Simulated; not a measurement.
TiC (rock salt; ideal stoichiometry), crystal, 64 atoms, at several temperatures near zero pressure, 2.7 to 5.2 ps sampled at each; residual pressures blur the volumes. Method: PBE (plane waves, PAW). The rows are independent simulations of a few picoseconds. k-points: one point, (1/4, 1/4, 1/4); no spin polarisation or spin-orbit coupling. On one frame of each DFT run, denser k-meshes moved the pressure by -0.28 to -0.19 GPa and the forces by up to 0.13 eV/Å rms. Nuclei are classical. Block errors of the runs reach ±3 K and ±0.09 GPa; they miss slow fluctuations and the cell's size. Runs that failed, or whose walks weren't shown free of jumps between electronic states, aren't listed. In preparation the cell's shape was held.

```
T (K)  P (GPa)  V (Å³/atom)  first peak of g(C-Ti) (Å)  its height
-----  -------  -----------  -------------------------  ----------
288      -0.22        10.26                       2.17        13.7
977      -0.61        10.48                       2.17         7.6
1723     -0.42        10.71                       2.16         5.6
2202      0.44        10.83                       2.17           ?
2512     -0.79        11.01                       2.15         4.6
```

Task: Fit 1/h² linearly in T on the other rows and predict the withheld entries (an interpolation); show the fit.

Result: 
- Height h of the first peak: a least-squares line through the 4 other rows gives 1/h² = -0.0005908 + 1.89e-5 × T, so 4.9 at T = 2202. The run gave 5.0, 0.1 above the line (1 % of the span of this column). The peak's width squared grows about as T for classical harmonic bonds, and its height falls as one over the width; the bins of 0.04 Å flatten the sharpest peaks a little.
